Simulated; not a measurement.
This concerns the surface energy of the Ir(111) slab, the mean of its two faces. Reaction: 27 Ir (fcc) → cell A.

A: a slab of Ir (fcc, Fm-3m) cut along (111), 27 atoms, hexagonal cell of 2.74 Å (6.5 Å²), symmetry P-3m1 within 0.02 Å, 58.0 Å thick under 16 Å of vacuum, in-plane vectors held at the crystal's; planes from bottom to top: Ir × 27; all atoms within 0.5 Å of the crystal's sites, in a cell too small to show a reconstruction; spin state with PBE: run without spin.

Method: PAW, neutral cells at 0 K with nuclei at rest, on structures from PBE. The program runs with its default PAW set. Other levels take these structures. The lattices are those relaxed with PBE, so at other levels the solids can be strained, which adds to the spread. Larger cells are relaxed from a start prepared with the learned potential CHGNet till forces fall under 0.03 eV/Å, which some starts already meet. A dispersion term (D3(BJ), or D4 for r2SCAN) was computed beside these levels and is taken off wherever the name lacks it. Spin-orbit coupling is left out.

Measured surface energy, not of this face alone: 3.00 J/m² (average face, approximate extrapolation to 0 K; as tabulated in arXiv:mtrl-th/9602003). It is no value for one ideal face, so it sets the scale and ranks no level.

Question: What do the levels (PBE, RPBE, r2SCAN) give beside the measured value?

Answer: 
| Level | computed (J/m²) | computed less measured |
|---|---|---|
| PBE | 2.30 | -0.70 |
| RPBE | 2.07 | -0.93 |
| r2SCAN | 2.57 | -0.43 |

The levels shown span 0.50 J/m², from RPBE (2.07) to r2SCAN (2.57).
